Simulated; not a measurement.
In a bare Pd wire along [110], 9 atoms a period, spin-degenerate bands cross the Fermi level 11 times between Γ and the zone edge.

The numbers are results of PBE (plane waves to 420 eV, PAW), not measurements. Mesh 1×1×22. No spin polarisation, so a magnetic state wasn't tested. Periodic along z alone, with about 11 Å of vacuum beside it. An idealised model, cut from the bulk lattice. Only distortions within the start's symmetry and period were free.

### Question
What are the conductance and the two-terminal resistance of a perfect, endless piece?

### Answer
Each crossing on the half of the zone with k > 0 has a partner at −k, so it gives one mode in each direction. Counting spin there are 22 modes, each carrying e²/h = 38.74 μS. G = 22 × 38.74 = 852.3 μS and R = 1/G = 1.17 kΩ, whatever the length. Scattering by phonons, roughness and contacts can only raise R.
